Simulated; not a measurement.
Density of states of Li₃N (P6/mmm, 4 atoms in the cell).

```yaml
crystal:
  lattice:
    - [3.60973, 0.00000, 0.00000]
    - [-1.80486, 3.12612, 0.00000]
    - [0.00000, 0.00000, 3.85464]
  atoms:
    - { symbol: Li, position: [0.00000, 0.00000, 0.50000] }
    - { symbol: Li, position: [0.33333, 0.66667, 0.00000] }
    - { symbol: Li, position: [0.66667, 0.33333, 0.00000] }
    - { symbol: N, position: [0.00000, 0.00000, 0.00000] }
```

Method: revPBE, default PAW files made with PBE (plane waves).

SCF settings: basis.ecutwfc = 420 eV; kpoints.mp_grid.grid = 11 11 9; hamiltonian.xc = revpbe; hamiltonian.pseudopotentials = {kind: paw} (the program's default PAW files); scf.occupations.method = gaussian; scf.occupations.width = 0.01 eV. Keys of the DOS step: output.dos.nscf_kmesh.grid = 17 17 14; output.dos.method = {smearing: {sigma: 0.1}} eV.

The starting cell comes from a database of computed structures (which also holds hypothetical and non-ambient phases and stackings), without a prior relaxation at this level.

Total DOS (both spins), as means of the tabulated values in each energy bin; the zero is the program's Fermi level or highest filled level, and the curve is cut to this window:

```
E (eV)  states/eV/cell
------  --------------
-7.75             0.00
-7.25             0.00
-6.75             0.00
-6.25             0.00
-5.75             0.00
-5.25             0.00
-4.75             0.00
-4.25             0.00
-3.75             0.00
-3.25             0.10
-2.75             1.30
-2.25             2.48
-1.75             3.36
-1.25             3.91
-0.75             0.84
-0.25             0.01
0.25              0.00
0.75              0.11
1.25              0.42
1.75              0.76
```

The gap on the SCF mesh is 1.09 eV.

Keys are those of the program.
